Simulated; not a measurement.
Starting structure for the (320) surface of bcc Mo in its 1x1 cell, outermost plane spacing 0.44 Å in the ideal cut.

```
CELL_PARAMETERS angstrom
      3.16082     0.00000     0.00000
      0.00000    11.39649     0.00000
      0.00000     0.00000    26.50000
ATOMIC_POSITIONS crystal
  Mo 0.50000 0.19231 0.30978
  Mo 0.00000 0.38462 0.32632
  Mo 0.50000 0.57692 0.34286
  Mo 0.00000 0.76923 0.35940
  Mo 0.50000 0.96154 0.37595
  Mo 0.00000 0.15385 0.39249
  Mo 0.50000 0.34615 0.40903
  Mo 0.00000 0.53846 0.42557
  Mo 0.50000 0.73077 0.44211
  Mo 0.00000 0.92308 0.45865
  Mo 0.50000 0.11538 0.47519
  Mo 0.00000 0.30769 0.49173
  Mo 0.50000 0.50000 0.50827
  Mo 0.00000 0.69231 0.52481
  Mo 0.50000 0.88462 0.54135
  Mo 0.00000 0.07692 0.55789
  Mo 0.50000 0.26923 0.57443
  Mo 0.00000 0.46154 0.59097
  Mo 0.50000 0.65385 0.60751
  Mo 0.00000 0.84615 0.62405
  Mo 0.50000 0.03846 0.64060
  Mo 0.00000 0.23077 0.65714
  Mo 0.50000 0.42308 0.67368
  Mo 0.00000 0.61538 0.69022
```

Calculation: PBE (plane waves to 420 eV, PAW).

Set-up: 24 atoms, 10.1 Å thick at the start (thin: gaps and levels are the slab's own); mesh 12x4x1; 0.1 eV smearing; dipole correction on; all atoms relaxed; held to the start's symmetry, so lower structures may exist; no spin, no spin-orbit, no U.

Question: Which atoms move most when this structure relaxes, how far, and what energy is gained?

Answer: the energy falls by 0.79 eV. Moves over a fifth of the largest (Å, atoms counted from 1):

```csv
atom,Δx,Δy,Δz
Mo1,0.00,0.16,0.18
Mo24,0.00,-0.16,-0.18
Mo3,0.00,-0.01,0.12
Mo22,0.00,0.01,-0.12
Mo2,0.00,-0.04,0.09
Mo23,0.00,0.04,-0.09
Mo4,0.00,-0.03,0.07
Mo21,0.00,0.03,-0.07
Mo6,0.00,-0.03,-0.05
Mo19,0.00,0.03,0.05
```

Path of the relaxation:

```json
[
 {"step": "1", "E − E_final (eV)": "0.787", "largest force component (eV/Å)": "1.745"},
 {"step": "2", "E − E_final (eV)": "0.106", "largest force component (eV/Å)": "0.711"},
 {"step": "3", "E − E_final (eV)": "0.073", "largest force component (eV/Å)": "0.274"},
 {"step": "4", "E − E_final (eV)": "0.007", "largest force component (eV/Å)": "0.088"},
 {"step": "5", "E − E_final (eV)": "0.002", "largest force component (eV/Å)": "0.048"},
 {"step": "6", "E − E_final (eV)": "0.001", "largest force component (eV/Å)": "0.062"},
 {"step": "7", "E − E_final (eV)": "0.000", "largest force component (eV/Å)": "0.029"},
 {"step": "8", "E − E_final (eV)": "0.000", "largest force component (eV/Å)": "0.006"}
]
```
